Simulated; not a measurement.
The parent structure is Ir in the fcc (Cu type) structure (space group Fm-3m, No. 225; a = 3.871 Å; relaxed with 0.1 eV smearing). Axes: x, y, z lie along the cube axes.

Level of theory: PBE, PAW, cutoff 420 eV, spin-orbit coupling left out, earlier PAW set.

For the base:

* **Volume per atom**: 14.50 Å³
* **Pressure**: 0.0 GPa

Modification: tensile biaxial strain of 1.28 % in the plane normal to [001], as in epitaxy on a mismatched substrate; the out-of-plane cell vector and the atoms relax.

**Question.** Predict the new volume per atom, energy relative to the base and pressure.

**Answer.** The volume per atom increases by 0.23 Å³ to 14.73 Å³; the energy rises by 9.0 meV/atom; the pressure (mean of the normal stresses, compression positive) goes from zero to -5.0 GPa.

No phonon test of stability was made. The final runs are not spin-polarised.
